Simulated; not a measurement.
Start from BeSe in the zinc blende structure (space group F-43m, No. 216; a = 5.129 Å).

Structures relaxed with PBEsol (PAW; 420 eV plane waves; scalar-relativistic without spin-orbit coupling).

Base:

Simulated powder pattern, Cu Kα1, λ = 1.54056 Å (kinematic, ideal powder, no thermal factors, no anomalous dispersion; the 14 strongest lines at most, above 2 %, up to 2θ = 90°):

```csv
2θ (°),I/Imax (%),hkl
30.16,100,(111)
34.96,42,(200)
50.27,40,(220)
59.75,41,(311)
62.70,10,(222)
73.85,6.4,(400)
81.78,17,(331)
84.39,13,(420)
```

It is then changed as follows: a negative pressure, −1 GPa.

After the change:

Simulated powder pattern, Cu Kα1, λ = 1.54056 Å (kinematic, ideal powder, no thermal factors, no anomalous dispersion; the 14 strongest lines at most, above 2 %, up to 2θ = 90°):

```tsv
2θ (°)	d (Å)	I/Imax (%)	hkl
30.02	2.974	100	(111)
34.81	2.575	42	(200)
50.05	1.821	40	(220)
59.47	1.553	42	(311)
62.40	1.487	10	(222)
73.48	1.288	6.4	(400)
81.36	1.182	17	(331)
83.95	1.152	13	(420)
```

The indices refer to the base's conventional cell; one index is shown for lines that coincide.

Load acts through the strain it causes; cell and atoms are relaxed under it. No phonon test of stability was made.
